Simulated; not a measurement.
Subject: the energy of one form of Al over another. The value is E(A) − E(B), in meV per atom.

A: Al (P6/mmm), 2 atoms in the cell; this is a structure built by hand that this text hasn't matched to a measured one, k-point mesh 14×18×18 on the run's own vectors.
```
CELL_PARAMETERS angstrom
      0.00000     0.00000     2.72250
      4.49270     0.00000     0.00000
     -2.24635     3.89080     0.00000
ATOMIC_POSITIONS crystal
  Al 0.50000 0.33333 0.66667
  Al 0.50000 0.66667 0.33333
```

B: Al (fcc, Fm-3m), 1 atom in the cell, k-point mesh 26×26×26 on the run's own vectors.
```
CELL_PARAMETERS angstrom
      0.00000     1.99148     1.99148
      1.99148     0.00000     1.99148
      1.99148     1.99148     0.00000
ATOMIC_POSITIONS crystal
  Al 0.00000 0.00000 0.00000
```

Plane-wave PAW calculations with the program, its PAW set soft_1, cutoff 420 eV, 500 eV for r2SCAN. The structures are at rest with PBE+D3(BJ); other levels are single points on them. Neutral cells; Fermi-Dirac smearing of at most 0.10 eV in the solids, energies taken to zero width. The lattices are those relaxed with PBE+D3(BJ), so at other levels the solids can be strained, which adds to the spread. A dispersion term (D3(BJ), or D4 for r2SCAN) was computed beside these levels and is taken off wherever the name lacks it. No zero-point or thermal terms. No phonons were computed, so the higher form may be unstable once its symmetry is let go.

### Question
What is the computed value (r2SCAN)?

### Answer
552 meV/atom for A less B, so Al (fcc, Fm-3m) (B) lies lower.

### Question
List the value with PBE and with r2SCAN+D4, and say how far these two and r2SCAN part.

### Answer
```csv
Functional,value (meV/atom),less r2SCAN
PBE,497,-55
r2SCAN+D4,590,38
```

These three levels span 93 meV/atom, from PBE (497) to r2SCAN+D4 (590).
